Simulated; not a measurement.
The reference is SnSe2 in the CdI2 type structure (space group P-3m1, No. 164; a = 3.794 Å, c = 5.744 Å; layered, stacked along the Cartesian z axis).

It is then changed as follows: the layers are restacked (two layers a cell, second turned by 180° and shifted by [0, 0], start P6_3/mmc; shifts [u, v] are in units of the layer's in-plane vectors (at 120° in hexagonal layers), while a₁, a₂ are such vectors taken at 60°) and relaxed.

Levels (PAW): PBEsol-D3(BJ) (420 eV, no spin-orbit coupling); HSE06 (420 eV, no SOC).

The geometry is relaxed with PBEsol-D3(BJ).

* **PBEsol-D3(BJ) band gap**: 0.28 eV

### Question
Predict the band gap from HSE06.

### Answer
The band gap goes up by 0.69 eV (0.28 eV → 0.97 eV).

Single points use the geometry relaxed with PBEsol-D3(BJ). The hybrid gap comes from the SCF mesh plus the semilocal run's edge points and a few special points and is an upper bound. Whether these cells are dynamically stable was not tested. All final runs are without spin polarisation. The zero or small gap of SnSe2 may open or grow at a better level of theory.
